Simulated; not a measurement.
Seebeck coefficient (μV/K, mean over directions) of p-type Li₂O (Fm-3m) against carrier density, PBEsol, rigid bands. Computed gap 4.88 eV; densities at which minority carriers matter at this gap, or further valleys turn the trend, are left out. Conductivity mass 2.1 mₑ (harmonic mean over directions), N_v = 4.5e20 cm⁻³ at 300 K.

```
hole density  300 K  500 K
------------  -----  -----
1e16 cm⁻³      1132   1196
1e17 cm⁻³       933      …
1e18 cm⁻³         …    799
3e18 cm⁻³       640    705
1e19 cm⁻³       537    601
3e19 cm⁻³       442    506
1e20 cm⁻³       340    403
3e20 cm⁻³       248      …
1e21 cm⁻³       155    212
```

### Question
Complete the blanks.

### Answer

- 1e17 cm⁻³, 500 K: 998
- 1e18 cm⁻³, 300 K: 735
- 3e20 cm⁻³, 500 K: 310

Rigid bands with a gap fixed in temperature, one relaxation time for all states, no polarons or phonon drag, and whether or not such doping can be reached. Spin-orbit coupling is left out.
